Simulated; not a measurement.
Data:

End structure of a thin layer of composition Au (2 atoms a cell, 2.5 Å from the lowest to the highest atom), a constructed model, named by its composition alone, at the in-plane lattice given:

```xyz
2
Lattice="2.8840 0.0000 0.0000 -1.4420 2.4976 0.0000 0.0000 0.0000 38.5000" Properties=species:S:1:pos:R:3 pbc="T T T"
Au     0.0000     0.0000     7.9155
Au     0.0000     1.6651    10.4395
```

Slab: 2 atoms; k 12x12x1, smearing 0.1 eV, dipole-corrected; all atoms relaxed; held to the start's symmetry, so lower structures may exist; no spin, no spin-orbit, no U.

### Question
Predict the work function of the top face from PBE with D3(BJ) dispersion.

### Answer
5.54 eV
